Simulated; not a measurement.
Consider the surface energy of the Ru(0001) slab, the mean of its two faces. Reaction: 20 Ru (hcp) → cell A.

A: a slab of Ru (hcp, P6₃/mmc) cut along (0001), 20 atoms, hexagonal cell of 5.44 Å (25.7 Å²), symmetry P-6m2 within 0.02 Å, 8.5 Å thick under 16 Å of vacuum, in-plane vectors held at the crystal's; planes from bottom to top: Ru4 × 5; all atoms within 0.5 Å of the crystal's sites, so no reconstruction; spin state with PBE: run without spin.

Setting: static, neutral cells (PAW) whose structures rest at the PBE level. The program runs with its PAW set soft_1. Other levels take these structures. The lattices are those relaxed with PBE, so at other levels the solids can be strained, which adds to the spread. Larger cells are relaxed from a start prepared with the learned potential CHGNet till forces fall under 0.03 eV/Å, which some starts already meet. A dispersion term (D3(BJ), or D4 for r2SCAN) was computed beside these levels and is taken off wherever the name lacks it. Space groups of crystals are read within 0.01 Å.

Measured surface energy, not of this face alone: 3.04 J/m² (estimated from liquid surface tension; average face; as tabulated in arXiv:1906.07467). It is no value for one ideal face, so it sets the scale and ranks no level.

Q: What do the levels (PBE, LDA, PBEsol, RPBE, r2SCAN) give beside the measured value?

A: 
| Functional | computed (J/m²) | computed less measured |
|---|---|---|
| PBE | 2.65 | -0.39 |
| LDA | 3.23 | 0.19 |
| PBEsol | 3.06 | 0.02 |
| RPBE | 2.42 | -0.62 |
| r2SCAN | 2.87 | -0.17 |

The levels shown span 0.81 J/m², from RPBE (2.42) to LDA (3.23).
